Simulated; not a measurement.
Defect migration in monoclinic ZrO2: Al-vacancy pair (Al on one host Zr site, one O site vacant), charge state +1. Method: PBE, PAW (plane waves to 420 eV).

Settings: 96 host sites, the relaxed PBE lattice, the Γ point alone, smearing 0.01 eV, spin-restricted, no image-charge correction. No zero-point or tunnelling terms. The charge state is imposed; whether it is stable for some Fermi level was not computed. Forms of the defect that were not tried may lie lower.

Barriers: single points on a 2×2×2 k-point mesh shifted by half a step at the bands' geometries.

A. one O atom jumps into the vacancy from a nearby O site (Al-vacancy distance between ideal sites 2.06 → 4.59 Å) (strongly reconstructed ends); the atom moves 1.96 Å along (0.12, 0.26, -0.21) of the unit cell; the moving atom starts with neighbours O at 2.61, O at 2.69; Zr at 2.09, Zr at 2.12, Zr at 2.17 Å and ends with Zr at 1.93, Zr at 1.99 Å; saddle order not checked.
B. one O atom jumps into the vacancy from a nearby O site (Al-vacancy distance between ideal sites 2.06 → 2.17 Å); the atom moves 2.57 Å along (-0.01, -0.13, 0.46) of the unit cell; the moving atom starts with neighbours Al at 1.92; O at 2.44, O at 2.47; Zr at 2.06, Zr at 2.11 Å and ends with Al at 1.85; Zr at 2.08, Zr at 2.18 Å; saddle order not checked.
C. one O atom jumps into the vacancy from a nearby O site (Al-vacancy distance between ideal sites 2.06 → 2.08 Å); the atom moves 2.82 Å along (0.12, -0.49, 0.21) of the unit cell; the moving atom starts with neighbours Al at 1.88; Zr at 2.07, Zr at 2.19 Å and ends with Al at 1.85; Zr at 2.11, Zr at 2.15 Å; saddle order not checked.
D. one O atom jumps into the vacancy from a nearby O site (Al-vacancy distance between ideal sites 2.06 → 3.84 Å); the atom moves 2.61 Å along (0.03, -0.10, -0.47) of the unit cell; the moving atom starts with neighbours O at 2.59, O at 2.63; Zr at 2.07, Zr at 2.08, Zr at 2.22 Å and ends with Al at 1.98; Zr at 2.11, Zr at 2.19 Å; saddle order not checked.

Q: Order them by forward barrier (lowest first) at the level PBE, PAW.

A: A (0.78 eV), B (1.10 eV), D (1.25 eV), C (1.36 eV)
